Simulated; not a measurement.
Take FeS$_{2}$ (space group Pnnm, No. 58; a = 4.439 Å, b = 5.409 Å, c = 3.390 Å; non-magnetic) as the base.

Structures relaxed with PBE (PAW; 420 eV plane waves; no spin-orbit coupling).

Base:

Simulated powder pattern, Cu Kα, λ = 1.54184 Å (kinematic, ideal powder, no thermal factors, no anomalous dispersion; the 14 strongest lines at most, above 2 %, up to 2θ = 90°):

| 2θ (°) | I/Imax (%) | hkl |
|---|---|---|
| 25.97 | 69 | (110) |
| 33.12 | 30 | (020) |
| 33.26 | 100 | (101) |
| 37.29 | 48 | (111) |
| 39.00 | 42 | (120) |
| 47.64 | 41 | (121) |
| 52.08 | 83 | (211) |
| 53.40 | 14 | (220) |
| 54.11 | 29 | (002) |
| 54.96 | 19 | (130) |
| 57.93 | 33 | (031) |
| 65.39 | 18 | (310) |
| 68.69 | 14 | (122) |
| 89.85 | 15 | (312) |

After one change:

Simulated powder pattern, Cu Kα, λ = 1.54184 Å (kinematic, ideal powder, no thermal factors, no anomalous dispersion; the 14 strongest lines at most, above 2 %, up to 2θ = 90°):

| 2θ (°) | I/Imax (%) |
|---|---|
| 25.90 | 69 |
| 33.05 | 30 |
| 33.18 | 100 |
| 37.20 | 48 |
| 38.91 | 42 |
| 47.53 | 41 |
| 51.94 | 83 |
| 53.27 | 14 |
| 53.99 | 29 |
| 54.84 | 19 |
| 57.79 | 33 |
| 65.21 | 18 |
| 68.52 | 14 |
| 89.58 | 15 |

Task: Name the change that was made.
(A) pressure 15 GPa
(B) pressure 100 GPa
(C) pressure 50 GPa
(D) pressure −1 GPa

Result: D, pressure −1 GPa. Its volume per atom is 13.66 Å³ against 13.57 Å³, and its space group is Pnnm (No. 58).

Load acts through the strain it causes; cell and atoms are relaxed under it. Stability against distortions was not tested. No other phases were tried under pressure. Seeded moments were not kept for the base. All final runs are without spin polarisation.
